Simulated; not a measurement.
Start of a relaxation of (V,Cr)2AlC alloy cell Al2Cr3VC2 (211 MAX phase start), prepared with a machine-learned potential:

```yaml
crystal:
  lattice:
    - [2.85501, 0.00000, 0.00000]
    - [0.00000, 4.94313, 0.00000]
    - [0.00000, 0.00000, 12.76989]
  atoms:
    - { symbol: Cr, position: [0.00000, 0.33342, 0.08537] }
    - { symbol: Cr, position: [0.50000, 0.83302, 0.08512] }
    - { symbol: Cr, position: [0.50000, 0.16567, 0.91467] }
    - { symbol: V, position: [0.00000, 0.66801, 0.91343] }
    - { symbol: Cr, position: [0.50000, 0.16698, 0.58511] }
    - { symbol: Cr, position: [0.00000, 0.66658, 0.58537] }
    - { symbol: V, position: [0.00000, 0.33199, 0.41343] }
    - { symbol: Cr, position: [0.50000, 0.83433, 0.41467] }
    - { symbol: Al, position: [0.00000, 0.33076, 0.74975] }
    - { symbol: Al, position: [0.50000, 0.83520, 0.74862] }
    - { symbol: Al, position: [0.50000, 0.16480, 0.24862] }
    - { symbol: Al, position: [0.00000, 0.66924, 0.24975] }
    - { symbol: C, position: [0.00000, 0.00450, 0.00195] }
    - { symbol: C, position: [0.50000, 0.49588, 0.00110] }
    - { symbol: C, position: [0.00000, 0.99550, 0.50195] }
    - { symbol: C, position: [0.50000, 0.50412, 0.50110] }
```

Calculation: PBE (plane waves to 420 eV, PAW). Spin–orbit coupling is left out; the runs are not spin-polarised. Its k-point mesh 10×6×3, Fermi–Dirac width 0.05 eV.

Held fixed: nothing of the cell; free forces relaxed under 0.03 eV/Å.

Question: What does it relax into, and how much energy is released?

Answer: The energy falls by 0.041 eV, and the end has space group Pmc2_1, which the start had and the run cannot lower.

```yaml
crystal:
  lattice:
    - [2.86015, 0.00000, 0.00000]
    - [0.00000, 4.95215, 0.00000]
    - [0.00000, 0.00000, 12.78706]
  atoms:
    - { symbol: Cr, position: [0.00000, 0.33337, 0.08498] }
    - { symbol: Cr, position: [0.50000, 0.83452, 0.08407] }
    - { symbol: Cr, position: [0.50000, 0.16750, 0.91643] }
    - { symbol: V, position: [0.00000, 0.66559, 0.91461] }
    - { symbol: Cr, position: [0.50000, 0.16548, 0.58407] }
    - { symbol: Cr, position: [0.00000, 0.66663, 0.58498] }
    - { symbol: V, position: [0.00000, 0.33441, 0.41461] }
    - { symbol: Cr, position: [0.50000, 0.83250, 0.41643] }
    - { symbol: Al, position: [0.00000, 0.32855, 0.74875] }
    - { symbol: Al, position: [0.50000, 0.83803, 0.74744] }
    - { symbol: Al, position: [0.50000, 0.16197, 0.24744] }
    - { symbol: Al, position: [0.00000, 0.67145, 0.24875] }
    - { symbol: C, position: [0.00000, 0.00152, 0.00110] }
    - { symbol: C, position: [0.50000, 0.49890, 0.00262] }
    - { symbol: C, position: [0.00000, 0.99848, 0.50110] }
    - { symbol: C, position: [0.50000, 0.50110, 0.50262] }
```
